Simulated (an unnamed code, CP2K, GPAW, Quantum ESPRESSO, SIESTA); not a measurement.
## One structure in several programs: CsPbBr₃ (Pm-3m, 5 atoms in the cell)

Relaxation of cell and atoms from the ideal cubic perovskite, whose symmetry keeps the atoms in place, so that only the volume changes. This is the high-temperature phase; at low temperature the octahedra tilt, which this cell can't show.

```yaml
crystal:
  lattice:
    - [5.87000, 0.00000, 0.00000]
    - [0.00000, 5.87000, 0.00000]
    - [0.00000, 0.00000, 5.87000]
  atoms:
    - { symbol: Cs, position: [0.00000, 0.00000, 0.00000] }
    - { symbol: Pb, position: [0.50000, 0.50000, 0.50000] }
    - { symbol: Br, position: [0.50000, 0.00000, 0.50000] }
    - { symbol: Br, position: [0.00000, 0.50000, 0.50000] }
    - { symbol: Br, position: [0.50000, 0.50000, 0.00000] }
```

Shared settings, as the unnamed code writes them: kpoints.mp_grid.grid = 3 3 3; scf.occupations.method = fermi_dirac; scf.occupations.width = 0.01 eV. Potentials and cutoffs stand in the table.

| code | model | final volume (Å³/atom) | cutoff |
|---|---|---|---|
| unnamed code | PBE, default PAW files | 42.60 | 420 eV |
| GPAW | PBE, GPAW PAW datasets PBE (gpaw-data 1.0.1) | 42.48 | 550 eV |
| Quantum ESPRESSO | PBE, PseudoDojo standard norm-conserving (PBE) pseudopotentials | 42.61 | 65 Ry |
| CP2K | PBE, GPW, DZVP-MOLOPT-SR-GTH basis, GTH-PBE potentials (GTH_POTENTIALS) | 42.92 | grid 500 Ry |
| SIESTA | GGA PBE, numerical atomic orbitals DZP, PseudoDojo PBE standard norm-conserving potentials (rewritten from UPF to PSML) | 41.19 | grid 350 Ry |

On the unnamed code's run: spin-orbit coupling is off.

The spread over the programs that give each value: final volume within 1.73 Å³/atom.

CP2K and SIESTA use small atom-centred bases, whose incompleteness enters pressures, forces and empty levels differently from a plane-wave cutoff. The programs treat the finite-basis stress differently while the cell relaxes: the unnamed code adds an estimate of it.

The shared mesh is coarse (it stands for a supercell whose shortest vector is 18 Å), and convergence in it was not tested.

This mesh misses zone-boundary points where a band edge of such crystals can lie, so no gaps are given.

The starting cell has typed, rounded lattice constants, without a prior relaxation at this level.

Keys are those of the unnamed code.
